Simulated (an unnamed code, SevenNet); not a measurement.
## L1₀ (CuAu-type) CoPt: properties by level of theory

Reference values: lattice constant a 2.694 Å (measured, temperature not stated, not corrected to a static lattice, P4/mmm two-atom cell, a_fct/√2; as tabulated in Karoui et al. (2013), arXiv:1204.5845); lattice parameter c 3.707 Å (measured, temperature not stated, not corrected to a static lattice; as tabulated in Karoui et al. (2013), arXiv:1204.5845).

```json
[
 {"level (code)": "SevenNet-0", "lattice parameter a (Å)": "2.702", "c axis length (Å)": "…"},
 {"level (code)": "BLYP (unnamed code)", "lattice parameter a (Å)": "…", "c axis length (Å)": "…"},
 {"level (code)": "r²SCAN (unnamed code)", "lattice parameter a (Å)": "2.675", "c axis length (Å)": "3.732"},
 {"level (code)": "r²SCAN+rVV10 (unnamed code)", "lattice parameter a (Å)": "…", "c axis length (Å)": "3.713"},
 {"level (code)": "LC-ωPBE (unnamed code)", "lattice parameter a (Å)": "2.662", "c axis length (Å)": "3.681"}
]
```

Q: What belongs in the gaps?

A: 
- SevenNet-0, c axis length (Å): 3.720
- BLYP (unnamed code), lattice parameter a (Å): 2.743
- BLYP (unnamed code), c axis length (Å): 3.798
- r²SCAN+rVV10 (unnamed code), lattice parameter a (Å): 2.667

Differences from the reference values (errors of the level alone only where the reference is corrected to a static lattice):

| level | lattice constant a (%) | lattice parameter c (%) |
|---|---|---|
| SevenNet-0 | +0.30 | +0.35 |
| BLYP | +1.82 | +2.45 |
| r²SCAN | -0.71 | +0.67 |
| r²SCAN+rVV10 | -1.00 | +0.16 |
| LC-ωPBE | -1.19 | -0.70 |

Nearest: lattice constant a, not ranked (reference at room or unstated temperature); lattice parameter c, not ranked (reference at room or unstated temperature).

Machine-learned potentials (SevenNet-0) are trained on DFT data: a solid inside that data is no test of them.

The unnamed code's density-functional and Hartree–Fock values are scalar-relativistic unless marked +SOC, with PAW data made under PBE.

Spin-polarised runs: BLYP (parallel moments), r²SCAN (parallel moments), r²SCAN+rVV10 (parallel moments), LC-ωPBE (parallel moments).

Differences are worked out from the printed values.

Static lattice: no zero-point or thermal effects.
